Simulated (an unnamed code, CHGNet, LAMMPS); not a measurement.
**How well does each level of theory give the lattice parameter a of antifluorite Na₂O?**

Reference value: 5.55 Å (measured, room temperature, no zero-point or thermal correction; as tabulated in Shukla et al. (1998), arXiv:cond-mat/9803380).

| level (code) | value (Å) |
|---|---|
| ionic model binks1994 (shell model, LAMMPS) | 5.551 |
| ionic model bush1994 (shell model, LAMMPS) | 5.550 |
| CHGNet 0.3.0 | 5.617 |
| LDA (unnamed code) | ___ |
| PBE (unnamed code) | 5.591 |
| PBEsol (unnamed code) | ___ |
| r²SCAN (unnamed code) | ___ |
| HSE06 (unnamed code) | 5.508 |
| PBE0 (unnamed code) | 5.508 |

Task: What belongs in the gaps?

Result: 
- LDA (unnamed code), value (Å): 5.405
- PBEsol (unnamed code), value (Å): 5.522
- r²SCAN (unnamed code), value (Å): 5.497

Differences against the reference: ionic model binks1994 +0.02 %, ionic model bush1994 0.00 %, CHGNet 0.3.0 +1.21 %, LDA -2.61 %, PBE +0.74 %, PBEsol -0.50 %, r²SCAN -0.95 %, HSE06 -0.76 %, PBE0 -0.76 %.

Leaving aside ionic model binks1994 (such potentials are often fitted to it), ionic model bush1994 (such potentials are often fitted to it): The reference is not for a static lattice or low temperature, so close values are not ranked against it. Off by more than 1.25 %, or 1.75 % on the side where a correction would as a rule narrow the miss (bounds picked here): LDA (-2.61 %).

The measured value isn't corrected to a static lattice, so vibrations enter the comparison. A static lattice is as a rule a little smaller than the measured one.  Cutoffs and k meshes differ between the levels. The unnamed code's density-functional and Hartree–Fock values are scalar-relativistic unless marked +SOC, with PAW data made under PBE.

Empirical potentials (ionic model binks1994, ionic model bush1994) are fitted to chosen data: where that held the value shown, agreement is built in, and what lay outside the fit can be far off. Machine-learned potentials (CHGNet 0.3.0) are trained on DFT data: a solid inside that data is no test of them.

Differences are worked out from the printed values.
